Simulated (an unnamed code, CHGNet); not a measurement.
For Ta2N (P-31m, No. 162; structure not from a measured cell), the machine-learned potential CHGNet-r²SCAN (trained on r²SCAN data) gives:

| Quantity | Result |
|---|---|
| lattice parameter a | 5.263 Å |
| lattice parameter c | 5.010 Å |

Q: What does r²SCAN-D4 in the unnamed code (plane waves, PAW) give for the same quantities?

A: 
- lattice constant a: 5.284 Å (grows by 0.4 %)
- lattice parameter c: 4.924 Å (falls by 1.7 %)

Changes are worked out from the printed values.

Unless a cell is named, each level is at its own relaxed cell (CHGNet-r²SCAN 13.35, r²SCAN-D4 13.23 Å³/atom).

Levels without +SOC leave out spin–orbit coupling, which shifts energies and cells of such heavy elements.

Caveats: the relaxation could not lower the start's symmetry, so the cell can be a saddle point above a distorted one (CHGNet-r²SCAN, r²SCAN-D4). The unnamed code's density-functional and Hartree–Fock values are scalar-relativistic unless marked +SOC, with PAW data made under PBE.

The unnamed code is a quantum-chemistry and plane-wave program.
